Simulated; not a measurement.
Subject: the formation energy of Sb_Sn in Sn (grey tin, Fd-3m). Reaction: Sb (R-3m) + 63 Sn (grey tin) → cell A.

Cell A: a supercell of 64 sites of Sn (grey tin, Fd-3m) with Sb on a Sn site (4 Sn at 2.90 Å); spin state with PBE: run without spin, k-point mesh 3×3×3.
```yaml
crystal:
  lattice:
    - [13.14837, 0.00000, 0.00000]
    - [0.00000, 13.14837, 0.00000]
    - [0.00000, 0.00000, 13.14837]
  atoms:
    - { symbol: Sn, position: [0.99999, 0.00002, 0.99999] }
    - { symbol: Sn, position: [0.12483, 0.12482, 0.12488] }
    - { symbol: Sn, position: [0.99976, 0.24973, 0.24963] }
    - { symbol: Sn, position: [0.12401, 0.37484, 0.37480] }
    - { symbol: Sn, position: [0.24972, 0.99980, 0.24969] }
    - { symbol: Sn, position: [0.37486, 0.12402, 0.37486] }
    - { symbol: Sn, position: [0.24967, 0.24963, 0.99982] }
    - { symbol: Sn, position: [0.37478, 0.37491, 0.12398] }
    - { symbol: Sn, position: [0.00005, 0.00008, 0.49997] }
    - { symbol: Sn, position: [0.12512, 0.12516, 0.62530] }
    - { symbol: Sn, position: [0.00015, 0.24970, 0.75035] }
    - { symbol: Sn, position: [0.12515, 0.37477, 0.87488] }
    - { symbol: Sn, position: [0.24974, 0.00021, 0.75030] }
    - { symbol: Sn, position: [0.37480, 0.12513, 0.87487] }
    - { symbol: Sn, position: [0.24942, 0.24945, 0.49827] }
    - { symbol: Sn, position: [0.37285, 0.37286, 0.62710] }
    - { symbol: Sn, position: [0.00004, 0.50004, 0.99998] }
    - { symbol: Sn, position: [0.12514, 0.62527, 0.12515] }
    - { symbol: Sn, position: [0.00018, 0.75040, 0.24966] }
    - { symbol: Sn, position: [0.12516, 0.87488, 0.37479] }
    - { symbol: Sn, position: [0.24945, 0.49834, 0.24950] }
    - { symbol: Sn, position: [0.37287, 0.62717, 0.37290] }
    - { symbol: Sn, position: [0.24967, 0.75036, 0.00017] }
    - { symbol: Sn, position: [0.37477, 0.87490, 0.12509] }
    - { symbol: Sn, position: [0.00001, 0.50004, 0.49997] }
    - { symbol: Sn, position: [0.12399, 0.62518, 0.62522] }
    - { symbol: Sn, position: [0.99976, 0.75041, 0.75030] }
    - { symbol: Sn, position: [0.12484, 0.87522, 0.87512] }
    - { symbol: Sn, position: [0.24948, 0.50171, 0.75054] }
    - { symbol: Sn, position: [0.37483, 0.62516, 0.87600] }
    - { symbol: Sn, position: [0.24943, 0.75052, 0.50174] }
    - { symbol: Sn, position: [0.37486, 0.87600, 0.62509] }
    - { symbol: Sn, position: [0.50002, 0.99998, 0.99997] }
    - { symbol: Sn, position: [0.62515, 0.12518, 0.12513] }
    - { symbol: Sn, position: [0.49818, 0.24951, 0.24942] }
    - { symbol: Sn, position: [0.62713, 0.37277, 0.37284] }
    - { symbol: Sn, position: [0.75026, 0.00029, 0.24971] }
    - { symbol: Sn, position: [0.87488, 0.12518, 0.37477] }
    - { symbol: Sn, position: [0.75034, 0.24968, 0.00024] }
    - { symbol: Sn, position: [0.87484, 0.37491, 0.12512] }
    - { symbol: Sn, position: [0.50006, 0.00001, 0.49997] }
    - { symbol: Sn, position: [0.62514, 0.12405, 0.62517] }
    - { symbol: Sn, position: [0.50170, 0.24951, 0.75055] }
    - { symbol: Sn, position: [0.62523, 0.37484, 0.87597] }
    - { symbol: Sn, position: [0.75032, 0.99977, 0.75023] }
    - { symbol: Sn, position: [0.87509, 0.12481, 0.87514] }
    - { symbol: Sn, position: [0.75056, 0.24946, 0.50174] }
    - { symbol: Sn, position: [0.87599, 0.37487, 0.62514] }
    - { symbol: Sn, position: [0.50005, 0.50001, 0.99999] }
    - { symbol: Sn, position: [0.62516, 0.62522, 0.12402] }
    - { symbol: Sn, position: [0.50167, 0.75056, 0.24944] }
    - { symbol: Sn, position: [0.62517, 0.87595, 0.37481] }
    - { symbol: Sn, position: [0.75045, 0.50173, 0.24949] }
    - { symbol: Sn, position: [0.87599, 0.62517, 0.37477] }
    - { symbol: Sn, position: [0.75036, 0.75031, 0.99979] }
    - { symbol: Sn, position: [0.87509, 0.87525, 0.12486] }
    - { symbol: Sb, position: [0.50003, 0.50000, 0.49999] }
    - { symbol: Sn, position: [0.62710, 0.62724, 0.62716] }
    - { symbol: Sn, position: [0.49822, 0.75059, 0.75058] }
    - { symbol: Sn, position: [0.62527, 0.87487, 0.87485] }
    - { symbol: Sn, position: [0.75051, 0.49832, 0.75046] }
    - { symbol: Sn, position: [0.87488, 0.62520, 0.87481] }
    - { symbol: Sn, position: [0.75055, 0.75050, 0.49823] }
    - { symbol: Sn, position: [0.87488, 0.87489, 0.62509] }
```

Reference: Sb (R-3m), 2 atoms in the cell, k-point mesh 10×10×10 on the run's own vectors. Conventional cell: a = 4.3241 Å, b = 4.3241 Å, c = 11.0498 Å, α = 90.00°, β = 90.00°, γ = 120.00°.

Reference: Sn (grey tin, Fd-3m), 64 atoms in the cell, the relaxed perfect crystal repeated, atoms not moved again, k-point mesh 3×3×3 on the run's own vectors.

Plane-wave PAW calculations with the program, its default PAW set, cutoff 420 eV, 500 eV for r2SCAN. The structures are at rest with PBE+D3(BJ), within the held lattices; other levels are single points on them. Neutral cells; Fermi-Dirac smearing of at most 0.10 eV in the solids, energies taken to zero width. The lattices are those relaxed with PBE+D3(BJ), so at other levels the solids can be strained, which adds to the spread. Larger cells are relaxed from a start prepared with the learned potential CHGNet, on a coarser mesh till forces fall under 0.03 eV/Å, which some starts already meet. A dispersion term (D3(BJ), or D4 for r2SCAN) was computed beside these levels and is taken off wherever the name lacks it. The PAW files were made for PBE and serve at the other functionals too. Space groups of crystals are read within 0.01 Å. No zero-point or thermal terms. The structures are the rest points that the relaxations reached, not proven lowest. Spin-orbit coupling is left out. No correction for cell size. Mesh and cell size may move defect energies by 0.1 eV or more. Cell A has symmetry P-43m within 0.02 Å and got no random move, so less symmetric positions, which may lie lower, weren't tried.

Q: What is the computed value (r2SCAN+D4)?

A: 0.34 eV, for Sb (R-3m) + 63 Sn (grey tin) → cell A.

Q: List the value at the remaining levels and say how far they part.

A: 
| Functional | value (eV) | less r2SCAN+D4 |
|---|---|---|
| PBE | 0.26 | -0.08 |
| r2SCAN | 0.32 | -0.02 |

The levels shown span 0.08 eV, from PBE (0.26) to r2SCAN+D4 (0.34).
